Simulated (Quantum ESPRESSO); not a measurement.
## A short convergence ladder for ScCuS₂ (P3m1, 4 atoms in the cell)

```xyz
4
Lattice="3.7492 0.0000 0.0000 -1.8746 3.2469 0.0000 0.0000 0.0000 6.0130" Properties=species:S:1:pos:R:3 pbc="T T T"
Sc     0.0000     0.0000     0.0141
Cu     0.0000     2.1646     2.4083
S      1.8746     1.0823     1.5770
S      0.0000     2.1646     4.6761
```

Base method: LDA (PW92), PseudoDojo standard norm-conserving (LDA) pseudopotentials (plane waves; Quantum ESPRESSO).

Base settings: ecutwfc = 95 Ry; occupations = smearing; smearing = fd; degauss = 0.00147 Ry; potentials = {Sc: Sc.upf, Cu: Cu.upf, S: S.upf}; K_POINTS = automatic 3 3 2 0 0 0; conv_thr = 1e-09 Ry.

Core times come from one kind of shared machine, to one figure; runs under 30 s give none.

**The force threshold of a relaxation**

On ScCuS2 (P3m1, 4 atoms in the cell): one atom moved by 0.15 angstrom.

In this ladder: calculation = relax; tprnfor = default; tstress = default.

The mesh stays at the base's, so the ladder's end is converged at best in this setting alone.

Only quantities that move along the ladder and can be compared are tabulated; the gap is left out on so coarse a mesh.

| forc_conv_thr | free energy less the last step's (meV/atom) | largest force left (eV/Å) | relaxation steps | core time / last (rough) |
|---|---|---|---|---|
| 0.0078 Ry/bohr | 0.28 | 0.1028 | 4 | 0.4 |
| 0.0019 Ry/bohr | 0.01 | 0.0248 | 7 | 0.6 |
| 0.00078 Ry/bohr | 0.01 | 0.0160 | 9 | 0.7 |
| 3.9e-05 Ry/bohr | 0.00 | 0.0000 | 11 | 1 |

Coarsest forc_conv_thr that holds the largest force left within 0.02 eV/Å: 0.00078 Ry/bohr, which leaves 0.0160 eV/Å; the step before leaves 0.0248 eV/Å.

Coarsest forc_conv_thr that holds the free energy within 0.2 meV/atom of the last step, with all finer ones: 0.0019 Ry/bohr; the step before is off by 0.28 meV/atom.

On the base run: the starting cell comes from a database of computed structures (which also holds hypothetical and non-ambient phases and stackings), without a prior relaxation at this level. Its lattice was rescaled by up to half a per cent. In the base run, with a pressure of about -7 GPa the cell is away from its equilibrium volume at this level.
